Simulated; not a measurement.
## Carrier properties of GaN (Imm2)

Given:

```
GaN
1.0
   -0.01444     2.23220     2.26712
    2.23220    -0.01444     2.26712
    2.21776     2.21776     0.00000
Ga N
1 1
Direct
  0.99901   0.99901   0.00099
  0.25099   0.25099   0.24901
```

Method: PBE with spin-orbit coupling, rigid bands (plane waves, PAW). Condition of this run: uniaxial stress along [110] of 4 GPa (compression positive) (the target of the relaxation). Cell: cell and atoms relaxed with PBEsol, then loaded as said.

```
Item                                                                                                                                                                  Value
---------------------------------------------------------------------------------------------------------------------------------------  ----------------------------------
band gap                                                                                                                                                            1.73 eV
electron conductivity mass (300 K, dilute)                                                                                               0.172 (x), 0.172 (y), 0.176 (z) mₑ
hole conductivity mass (300 K, dilute)                                                                                                      0.64 (x), 0.64 (y), 1.04 (z) mₑ
effective density of states N_c (300 K)                                                                                                                         1.7e18 cm⁻³
effective density of states N_v (300 K)                                                                                                                         3.5e19 cm⁻³
density-of-states mass, electrons                                                                                                                                  0.167 mₑ
density-of-states mass, holes                                                                                                                                       1.25 mₑ
Seebeck coefficient, n-type 1e19 cm⁻³, 300 K                                                                                                                      -102 μV/K
best n-type power factor at 300 K for τ = 10 fs (best axis; densities from 1e16 to 1e21 cm⁻³ tried, whether or not they can be reached)        1.58 μW/(cm·K²) at 1e19 cm⁻³
Seebeck coefficient, p-type 1e19 cm⁻³, 300 K                                                                                                                       368 μV/K
```

x, y and z are the cubic axes. The stress makes [110] and [1-10] the principal axes in the plane, and holes are much lighter along [110] than along [1-10], which the equal x and y values don't show. Rigid bands; masses and Seebeck coefficients take one relaxation time τ for all states and one kind of carrier; polarons and phonon drag are left out. Geometry: cell and atoms relaxed with PBEsol.

This is zinc-blende GaN, whose symmetry the stress lowers to Imm2. Zinc blende is a metastable form; the one stable at room temperature and pressure is wurtzite (space group No. 186).
